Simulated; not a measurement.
Consider this model of amorphous Hf20O41 on silicon (110). Atoms 1 to 56 are the crystal's; the lateral cell is the crystal's, and c was relaxed.

```xyz
117
Lattice="10.9400 0.0000 0.0000 0.0000 7.7358 0.0000 0.0000 0.0000 23.8031" Properties=species:S:1:pos:R:3 pbc="T T T"
Si     3.6899     7.6956     0.4141
Si    10.5761     2.1394     0.3868
Si     4.0351     3.8644     0.5106
Si    10.5875     6.0167     0.0287
Si     9.1673     0.1266     0.3870
Si     5.2283     1.7960     0.5182
Si     9.1849     3.9964     0.0712
Si     5.3125     5.8738     0.2907
Si     2.2874     0.0405     2.2841
Si     0.9997     2.0154     2.2976
Si     2.3407     3.9557     2.2014
Si     0.9031     5.8681     2.0802
Si     7.9196     0.1134     2.3504
Si     6.5893     2.0240     2.3840
Si     7.9279     3.9743     2.1119
Si     6.5608     5.9190     2.2846
Si     3.7367     0.0975     4.1547
Si    10.5420     2.0516     4.2091
Si     3.7099     4.0079     4.1603
Si    10.5800     5.8715     4.1160
Si     9.2472     0.0788     4.2493
Si     5.0665     2.0678     4.1884
Si     9.1750     3.9813     4.1358
Si     5.1160     5.9104     4.1697
Si     2.3124     0.1226     6.0574
Si     0.9673     2.0707     6.1293
Si     2.3276     4.0039     6.1105
Si     0.9534     5.9200     6.0856
Si     7.8123     0.1284     6.1229
Si     6.4535     2.0787     6.1051
Si     7.8307     4.0062     6.0995
Si     6.4465     5.9269     6.1278
Si     3.6796     0.1580     7.9656
Si    10.5496     2.0762     8.0850
Si     3.6611     4.0222     8.0626
Si    10.5256     5.9704     8.0497
Si     9.1483     0.1604     8.0568
Si     5.0155     2.0883     7.9839
Si     9.1794     4.0100     8.0655
Si     5.0263     5.9514     8.0353
Si     2.3947     0.2329     9.9370
Si     0.9157     2.1133    10.0768
Si     2.2866     4.0659    10.0362
Si     1.0010     6.0567     9.9762
Si     7.7481     0.1497     9.9503
Si     6.3337     2.0600     9.9147
Si     7.6642     3.9948     9.9139
Si     6.3544     5.9575     9.9773
Si     3.8436     0.1216    11.8289
Si    10.4928     2.0902    12.0740
Si     3.6549     4.1484    11.9843
Si    10.3525     6.0440    11.7306
Si     8.8616     0.2061    12.0068
Si     5.0266     2.1897    11.9118
Si     9.1332     4.0644    11.7259
Si     5.2702     5.9489    12.1075
Hf     7.2373     1.5041    14.5235
Hf    10.1838     0.9629    15.5882
Hf     8.9022     3.5741    19.6760
Hf     1.9058     6.1436    14.1894
Hf     5.3537     3.0886    21.3967
Hf     9.3493     7.5013    19.1953
Hf     4.8255     3.5809    16.0656
Hf     8.1550     1.2071    21.9540
Hf    10.0965     4.3123    14.8060
Hf     3.8896     4.7078    18.9224
Hf     3.4605     1.1069    19.2405
Hf     0.9414     7.2710    21.3766
Hf     1.8801     1.9930    13.9851
Hf     7.3235     5.3587    17.4071
Hf     7.3238     6.0611    14.1959
Hf     3.7851     5.9136    21.8617
Hf     1.4742     3.1764    21.3361
Hf     4.3473     0.2768    16.0719
Hf     6.7827     1.3729    18.5473
Hf     1.2136     6.6084    17.5174
O      8.9813     1.7828    18.7398
O      0.3783     6.7670    19.4491
O      5.3385     1.6759    20.0130
O      3.6120     3.7565    22.6024
O      6.0910     2.3742    13.1980
O      0.9745     0.2822    14.8129
O      5.9888     7.5635    14.8473
O      6.3122     4.7949    15.3462
O     10.7429     3.5249    20.3780
O      4.0243     2.9651    17.7698
O      0.7712     2.2110    22.9154
O      3.5807     6.9374    20.0709
O      0.0833     5.5888    13.2855
O      6.1130     2.0616    16.1716
O      9.9224     0.3329    21.2079
O      2.6218     4.1495    13.4317
O      0.5189     2.7523    15.2508
O      1.8555     5.3236    21.4604
O      7.6048     7.3854    17.7548
O      8.7976     5.4651    18.9531
O      3.5918     2.0292    15.1554
O      2.5312     0.3793    17.5063
O      0.6939     5.5083    15.7583
O     10.3901     0.0209    17.3041
O      7.5336     0.2792    20.2937
O      8.7465     5.2389    15.9205
O      8.6251     7.6603    14.8862
O      2.1297     5.0568    18.2243
O      5.2239     5.2389    17.5019
O      7.4890     3.0508    21.0075
O      2.8150     7.5623    22.7204
O      3.3619     6.3292    15.5394
O      1.7447     1.2320    20.4938
O      8.8932     2.5326    15.2069
O      5.1839     4.9353    20.6086
O      8.5245     4.5636    13.2975
O      6.1508     1.7802    22.8492
O      3.3282     3.1108    20.2055
O      5.0550     0.3828    17.9001
O      2.6566     0.1195    13.1003
O      7.2098     3.4886    18.2488
```

These are PBE, scalar-relativistic without spin-orbit coupling (plane waves to 420 eV, PAW) values and carry that method's errors.

The film was packed at random, melted and quenched on the CHGNet potential while the crystal's atoms were held, annealed with the faces free, and all was then relaxed with DFT. O atoms were pushed apart under 1.9 Å during the dynamics, to hinder bonds among them. The hot cell started wider than the set density and was brought back towards it in steps. It is the lowest in DFT energy of 8 quenches. It is a model cell: composition and starting density were chosen by hand. No dispersion term was used.

Bonds are counted up to Si-Si 2.60 Å, Si-Hf 2.89 Å, Si-O 2.12 Å, Hf-Hf 3.34 Å, Hf-O 2.72 Å, O-O 1.58 Å. Two cations that share two anions don't count as bonded, nor two that share one unless they lie closer than Si-Si 2.38 Å, Si-Hf 2.81 Å, Hf-Hf 3.25 Å.

**Question.** Which bonds join crystal and film, and how many per nm² of interface (two interfaces a cell)?

**Answer.** Si-O: 9 (5.3 per nm²), Si-Hf: 2 (1.2 per nm²).

**Question.** Give the coordination and bond lengths of the film's atoms.

**Answer.** 
| Property | Value |
|---|---|
| Mean coordination of Hf by anions | 5.60 (1 with 4, 9 with 5, 7 with 6, 3 with 7); 2 close contacts or bonds to cations besides |
| Mean coordination of O | 2.95 (5 with 2, 33 with 3, 3 with 4) |
| Mean Hf-O bond | 2.134 Å (spread 0.128 Å, 112 counted) |
| Bond angle at Hf | mean 103.1°, spread 28.5° |
| Bond angle at O | mean 116.6°, spread 19.3° |

**Question.** How many Si atoms have 0, 1, 2, 3 and 4 or more oxygen neighbours?

**Answer.** 0: 47, 1: 9.
